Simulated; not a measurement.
**Response to strain in Ba**

Consider Ba in the bcc (W type) structure (space group Im-3m, No. 229; relaxed with 0.1 eV smearing).

```
Ba
1.0
   -2.51206     2.51206     2.51206
    2.51206    -2.51206     2.51206
    2.51206     2.51206    -2.51206
Ba
1
Direct
  0.00000   0.00000   0.00000
```

Strains are applied to the cell and any free atomic positions relax.

The values are results of DFT with PBE, PAW potentials and a 420 eV plane-wave cutoff, without spin-orbit coupling, not measurements.

Notes on the quantities. energy relative to the base: free energy F.

```json
[
 {"variant": "base", "energy relative to the base": "0 meV/atom", "pressure": "0.0 GPa", "shortest interatomic distance": "4.351 Å"},
 {"variant": "isotropic strain −3.00 %", "energy relative to the base": "+15 meV/atom", "pressure": "0.9 GPa", "shortest interatomic distance": "4.220 Å"},
 {"variant": "isotropic strain −2.50 %", "energy relative to the base": "+10 meV/atom", "pressure": "0.7 GPa", "shortest interatomic distance": "4.242 Å"},
 {"variant": "isotropic strain −1.50 %", "energy relative to the base": "+3.6 meV/atom", "pressure": "0.4 GPa", "shortest interatomic distance": "4.286 Å"},
 {"variant": "isotropic strain −1.00 %", "energy relative to the base": "+1.6 meV/atom", "pressure": "0.3 GPa", "shortest interatomic distance": "4.308 Å"},
 {"variant": "isotropic strain −0.50 %", "energy relative to the base": "+0.4 meV/atom", "pressure": "0.1 GPa", "shortest interatomic distance": "4.329 Å"},
 {"variant": "isotropic strain +1.00 %", "energy relative to the base": "+1.5 meV/atom", "pressure": "-0.2 GPa", "shortest interatomic distance": "4.395 Å"},
 {"variant": "isotropic strain +1.50 %", "energy relative to the base": "+3.4 meV/atom", "pressure": "-0.4 GPa", "shortest interatomic distance": "4.416 Å"},
 {"variant": "isotropic strain +2.50 %", "energy relative to the base": "+9.1 meV/atom", "pressure": "-0.6 GPa", "shortest interatomic distance": "4.460 Å"},
 {"variant": "isotropic strain +3.00 %", "energy relative to the base": "+13 meV/atom", "pressure": "-0.7 GPa", "shortest interatomic distance": "4.482 Å"}
]
```

Whether these cells are dynamically stable was not tested.
